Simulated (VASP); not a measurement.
# InAs: energy against volume

InAs (zinc blende, F-43m, 27.434 Å³/atom and stress up to 0.01 GPa in the relaxed cell, cube axes along x, y and z) under an equal strain ε along all three axes. LDA in VASP (plane waves, PAW), 480 eV, 10×10×10 Γ-centred mesh, Methfessel-Paxton smearing 0.10 eV; ions are relaxed, or left where forces stay under 0.02 eV/Å, within the symmetry of each cell.

Here V stands for volume and E for E less E0.

```
volume (Å³/atom)  E less E0 (meV/atom)  pressure (GPa)
----------------  --------------------  --------------
25.038                               ?               ?
25.821                           20.19            4.20
26.218                           11.18            3.03
26.619                            4.90            1.94
27.024                            1.22            0.93
27.434                            0.00           -0.01
27.847                            1.11           -0.89
28.265                            4.40           -1.69
28.687                            9.77           -2.43
29.113                           17.09           -3.12
```

Problem. Fit E against V with the third-order Birch-Murnaghan form, a cubic in V^(-2/3), and predict the withheld value at V = 25.038.

Solution. With u = V^(-2/3) - 0.1100, the rows have u = 0.0044681, 0.0033097, 0.0021688, 0.0010453, -0.0000638, -0.0011535, -0.0022293, -0.0032888, -0.0043324. Least squares gives E = 0.009 + 154.8·u + 960842·u² + 3476094·u³. Residuals (row less fit): -0.003, 0.007, 0.000, -0.005, -0.003, 0.006, -0.001, 0.001, 0.000; standard error 0.005 (degrees of freedom: 5). Its minimum lies at u = -0.0000806, so V0 = (0.1099194)^(-3/2) = 27.44. There d²E/du² = 1920000 and d³E/du³ = 2.086e7, so B0 = (4/9) × 27.44^(-7/3) × 1920000 × 0.160218 = 60.2 GPa (the last factor turns the table's units into GPa). At the withheld row, u = 0.0068423, so E = 0.009 + 154.8 × 0.0068423 + 960842 × 0.0068423² + 3476094 × 0.0068423³ = 47.166 meV/atom. The calculation gives 47.00 meV/atom, 0.166 meV/atom below the prediction (0.4 % of the range of E with the withheld row counted in). The row lies outside the fitted rows, so this is an extrapolation. The scatter of the fitted rows lies at the last printed digit.

This level leaves no gap over 0.05 eV at strain -2.00, -1.50, -1.00, -0.50, 0.00, 0.50, 1.00, 1.50, 2.00 %. Other structures, which can take over under pressure, weren't tried. The same form fitted to the pressure column gives B0' = 4.7. Rows are the converged runs of the series near zero and its far end; series whose fitted rows scatter by over a few per cent of the range, as at a crossing or softening among them, aren't shown in this form.
